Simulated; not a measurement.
```
CELL_PARAMETERS angstrom
      3.59406     0.00000     0.00000
     -1.79703     3.11255     0.00000
      0.00000     0.00000    35.25968
ATOMIC_POSITIONS crystal
  Sn 0.00000 0.00000 0.00000
  C  0.00000 0.00000 0.06260
  Sn 0.66667 0.33333 0.08332
  C  0.66667 0.33333 0.14583
  Sn 0.33333 0.66667 0.16661
  C  0.33333 0.66667 0.22911
  Sn 0.00000 0.00000 0.24997
  C  0.00000 0.00000 0.31255
  Sn 0.33333 0.66667 0.33333
  C  0.33333 0.66667 0.39594
  Sn 0.00000 0.00000 0.41665
  C  0.00000 0.00000 0.47917
  Sn 0.66667 0.33333 0.49995
  C  0.66667 0.33333 0.56245
  Sn 0.33333 0.66667 0.58330
  C  0.33333 0.66667 0.64589
  Sn 0.66667 0.33333 0.66667
  C  0.66667 0.33333 0.72927
  Sn 0.33333 0.66667 0.74998
  C  0.33333 0.66667 0.81250
  Sn 0.00000 0.00000 0.83328
  C  0.00000 0.00000 0.89578
  Sn 0.66667 0.33333 0.91663
  C  0.66667 0.33333 0.97922
```

The numbers are results of PBE (plane waves to 420 eV, PAW), not measurements. Spin–orbit coupling is left out. Its k-point mesh 9×9×1, Fermi–Dirac width 0.01 eV.

Task: Which polytype is this, and how does it compare with the cubic form?

Result: SnC 12R (hcch), stacking ACBABACBCBAC, hexagonality 50 %, space group R3m (a stacking that need not occur in nature); -1.2 meV/atom against 3C, layer spacing over a = 0.8175 (ideal 0.8165), PBE gap 0.70 eV.
